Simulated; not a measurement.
Consider Ir in the fcc (Cu type) structure (space group Fm-3m, No. 225).

```
Ir
1.0
    0.00000     1.93542     1.93542
    1.93542     0.00000     1.93542
    1.93542     1.93542     0.00000
Ir
1
Direct
  0.00000   0.00000   0.00000
```

Cartesian axes are those of the cell as printed.

Computed with PBE, PAW, 420 eV (no spin-orbit coupling).

Base values:

| Quantity | Value |
|---|---|
| Shortest interatomic distance | 5.172 bohr |
| Pressure | 0.0 GPa |

Now apply this change: tensor shear ε_xz = −0.55 % (engineering shear γ = -0.0110), atoms relaxed at fixed cell.

Predict the new shortest interatomic distance, energy relative to the base and pressure.

The shortest interatomic distance decreases by 0.028 bohr to 5.144 bohr; the energy goes up by 1.4 meV/atom; the pressure (mean of the normal stresses, compression positive) is nearly the same (0.0 GPa against 0.1 GPa).

Without a gap, meshes like the base's 21×21×21 leave anisotropic stresses uncertain by several tenths of a GPa, and small strain energies with them. The cells carry an imposed strain or load. Stability against distortions was not tested. All final runs are without spin polarisation.
